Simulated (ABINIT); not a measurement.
# How far to go with the plane-wave cutoff: BAs (R3m, 2 atoms in the cell)

```
CELL_PARAMETERS angstrom
      0.00000     2.38283     2.38283
      2.38283     0.00000     2.38283
      2.38283     2.38283     0.00000
ATOMIC_POSITIONS crystal
  B  0.00606 0.00606 0.00606
  As 0.25000 0.25000 0.25000
```

Level of theory: PBE, norm-conserving pseudopotentials (PseudoDojo nc-sr-05 PBE standard) (plane waves; ABINIT 10.0.3).

Base settings: pseudos = [B.upf, As.upf]; ecut = 84 Ry; occopt = 3; tsmear = 0.02 eV; ngkpt = 3 3 3; nshiftk = 1; shiftk = 0 0 0; potentials = PseudoDojo nc-sr-05 PBE standard; nband = 14; kptopt = 1.

The second cell is the first with its lattice scaled by 0.98.

The mesh stays at the base's, so the ladder's end is converged at best in this setting alone.

Only quantities that move along the ladder and can be compared are tabulated; the gap is left out on so coarse a mesh.

The count of work is k-points × plane waves × bands × iterations; it is no time. 

The starting cell has typed, rounded lattice constants, without a prior relaxation at this level. Its lattice was rescaled by up to half a per cent. One atom was moved a little off its site on purpose. In the base run, with a pressure of about 6 GPa the cell is away from its equilibrium volume at this level. In the base run, forces exceed 1 eV/Å.

Steps (ecut): 30 Ry; 34 Ry; 38 Ry; 42 Ry; 46 Ry; 50 Ry; 58 Ry; 68 Ry; 76 Ry; 84 Ry; 92 Ry; 100 Ry; 114 Ry; 126 Ry; 148 Ry; 168 Ry; 202 Ry.

Question: What is the coarsest ecut that holds the energy of the compressed cell less the first within 1 meV/atom of the last step, with all finer ones?

Answer: 68 Ry, at 0.20 of the last step's count of work; the step before is off by 37 meV/atom.

Question: What is the coarsest ecut that holds the pressure within 0.05 GPa of the last step, with all finer ones?

Answer: 84 Ry, at 0.27 of the last step's count of work; the step before is off by 1.3 GPa.

Question: What is the coarsest ecut that holds the free energy within 2 meV/atom of the last step, with all finer ones?

Answer: 84 Ry, at 0.27 of the last step's count of work; the step before is off by 5.8 meV/atom.

```tsv
ecut	free energy less the last step's (meV/atom)	energy of the compressed cell less the first (meV/atom)	pressure (GPa)	largest difference of a force vector from the last step's (eV/Å)	count of work / last
30 Ry	99996.81	-1589.54	-2351.76	0.140	0.052
34 Ry	65027.16	-241.25	-1936.77	0.118	0.064
38 Ry	40389.80	1721.65	-1500.29	0.093	0.076
42 Ry	24317.37	70.08	-1107.50	0.026	0.086
46 Ry	13747.84	110.41	-764.23	0.017	0.099
50 Ry	6782.05	463.74	-465.25	0.006	0.13
58 Ry	1480.52	19.58	-143.18	0.008	0.15
68 Ry	107.46	56.58	-11.33	0.000	0.20
76 Ry	5.83	57.08	5.01	0.000	0.23
84 Ry	1.16	56.29	6.35	0.000	0.27
92 Ry	1.02	56.29	6.34	0.000	0.31
100 Ry	0.87	56.29	6.36	0.000	0.35
114 Ry	0.64	56.28	6.35	0.000	0.43
126 Ry	0.50	56.27	6.36	0.000	0.49
148 Ry	0.29	56.26	6.34	0.000	0.63
168 Ry	0.13	56.25	6.35	0.000	0.76
202 Ry	0.00	56.25	6.35	0.000	1.0
```

The energy difference between the two cells stays within 1 meV/atom of the last step's from 68 Ry on, the total only from 100 Ry on: much of the error is common to both cells and cancels.

At the lowest cutoff the pressure lies 2360 GPa under the last step's, the usual sign of Pulay stress in an incomplete plane-wave basis.
